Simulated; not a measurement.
Cost and result by functional for the surface energy of the (100) surface of orthorhombic SrSnO3 in its 1x1 cell (cut with top plane 2 O, bottom plane 2 O), outermost plane spacing 1.05 Å in the ideal cut, in the program (plane waves, PAW). Single points on the PBE structure, on one kind of machine; costs are rough ratios of the slab run's core time (references not counted) to the cheapest single point. r2SCAN's cost holds its higher cutoff (500 against 420 eV). Differences are taken against HSE06 for comparison alone: no measured value is at hand, so the table doesn't rank accuracy. HSE06 ran on a coarser k-mesh, which lowers its cost and carries part of its shift.

Model: 40-atom slab, O24Sn8Sr8, 11.2 Å thick at the start, 5x3x1 mesh, Fermi-Dirac 0.025 eV, dipole correction, all atoms relaxed; symmetry of the start imposed; no spin, no spin-orbit, no U. These notes are the PBE run's.

```csv
functional,relative cost,surface energy (J/m²),less HSE06 (J/m²)
LDA,1,1.42,0.16
PBEsol,1,1.25,-0.01
RPBE,1,0.90,-0.36
r2SCAN,3,1.39,0.13
HSE06,30,1.26,0.00
PBE (the relaxed run's value),–,1.09,-0.18
```

The values span 0.52 J/m², while the single points' costs differ by a factor of roughly 30. Differences are of unrounded values.

The program is an electronic-structure code.
